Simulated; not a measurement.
Al (fcc), Σ3 (112) [1-10] symmetric tilt. One Mg atom replaces one Al atom in a bicrystal of 24 atoms (one solute to 20 Å² of one boundary, a high coverage); atoms relaxed, cell held. Energies count from the site farthest from both boundaries, which lies only 5.0 Å away; negative means that the solute is drawn to the site. The cell is neutral. k-points: Γ-centred 5×11×2 mesh; occupations: Fermi-Dirac, 0.10 eV; spin polarisation not allowed. Scalar-relativistic, no spin-orbit coupling.

Sites tried, by distance from the nearest boundary plane (Å): 0.11, 0.98, 1.08, 1.52.

Problem. Does Mg segregate by PBE, and with what energy at each site?

Solution. 0.11 Å: 0.05 eV; 0.98 Å: 0.02 eV; 1.08 Å: -0.17 eV; 1.52 Å: -0.07 eV. The most favoured site tried binds it by 0.17 eV.
